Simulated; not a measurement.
Si with two functionals, pressure 18 GPa

The reference is Si in the diamond structure (space group Fd-3m, No. 227; a = 5.4699 Å).

(Cell as relaxed with PBE.)

Levels (PAW, earlier PAW set): PBE (420 eV, no spin-orbit coupling); r2SCAN (500 eV, spin-orbit coupling left out).

Each level relaxes its own structure.

```csv
base,PBE,r2SCAN
volume per atom,20.46 Å³,20.17 Å³
lattice parameter a,5.470 Å,5.444 Å
band gap,0.61 eV,0.78 eV
```

It is then changed as follows: cell and atoms relaxed at a pressure of 18 GPa.

| quantity | PBE | r2SCAN |
|---|---|---|
| band gap | 0.31 eV | … |
| lattice parameter a | 5.206 Å | … |
| shift of the gap caused by the change | -0.30 eV | … |
| hole mass (degenerate bands, along [100]) | 0.22, 0.24, 0.24 mₑ (at Γ) | … |

Problem. Given the PBE results, estimate those of r2SCAN.

Solution. 
- band gap, r2SCAN: 0.49 eV
- lattice parameter a, r2SCAN: 5.197 Å
- shift of the gap caused by the change, r2SCAN: -0.28 eV
- hole mass (degenerate bands, along [100]), r2SCAN: 0.23 mₑ (at Γ)

PBE's band gap lies 0.18 eV below r2SCAN's; PBE's lattice parameter a lies 0.009 Å above r2SCAN's (0.2 %); PBE's shift of the gap caused by the change lies 0.02 eV below r2SCAN's. Neither level is exact; r2SCAN is the comparison here, not a measurement.

Load acts through the strain it causes; cell and atoms are relaxed under it. Masses are band curvatures over ±0.01 Å⁻¹ around the edge. Whether these cells are dynamically stable was not tested. Measured, Si leaves this structure (for the β-tin structure) near 12 GPa (room temperature; as listed in arXiv:1906.07825).
